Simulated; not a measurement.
A short convergence ladder for Te2Mo (P3m1, 3 atoms in the cell)

```xyz
3
Lattice="3.5495 0.0000 0.0000 -1.7748 3.0740 0.0000 0.0000 0.0000 17.4715" Properties=species:S:1:pos:R:3 pbc="T T T"
Te     0.0000     2.0493    15.7370
Te     0.0000     2.0493     1.7845
Mo     0.0000     0.0000     0.0000
```

Base method: LDA (PW92), default PAW files made with PBE (plane waves).

Base settings: basis.ecutwfc = 420 eV; kpoints.mp_grid.grid = 8 8 2; hamiltonian.xc = lda; hamiltonian.pseudopotentials = {kind: paw} (the program's default PAW files); scf.occupations.method = fermi_dirac; scf.occupations.width = 0.02 eV.

**The width of Fermi-Dirac smearing**

The mesh stays at the base's, so the ladder's end is converged at best in this setting alone.

The cell holds a single layer of MoTe2 with vacuum along c, not the bulk crystal. It is a semiconductor, with a gap of about 1.26 eV on this mesh in the base run. Narrow widths therefore leave its bands filled or empty, and don't call for a finer mesh as they would in a metal.

Only energies are tabulated.

```tsv
scf.occupations.width	free energy less the last step's (meV/atom)	energy extrapolated to zero width less the last step's (meV/atom)
1 eV	-964.58	201.80
0.5 eV	-143.16	84.07
0.2 eV	-3.30	5.37
0.1 eV	0.00	0.00
```

Widest scf.occupations.width that holds the energy extrapolated to zero width within 2 meV/atom: 0.1 eV. The step at 0.2 eV is still 5.4 meV/atom off, while the base run at 0.02 eV agrees with the last step to about 1 meV per cell.

Widest scf.occupations.width that holds the free energy within 5 meV/atom: 0.2 eV, which is 3.3 meV/atom off the last step. Here too the base run at 0.02 eV agrees with the last step to about 1 meV per cell.

On the base run: the starting cell comes from a database of computed structures (which also holds hypothetical and non-ambient phases and stackings), without a prior relaxation at this level. Its lattice was rescaled by up to half a per cent. One atom was moved a little off its site on purpose. Spin polarisation is off. The program's pressure includes its estimate of the finite-basis (Pulay) stress.

Keys are those of the program.
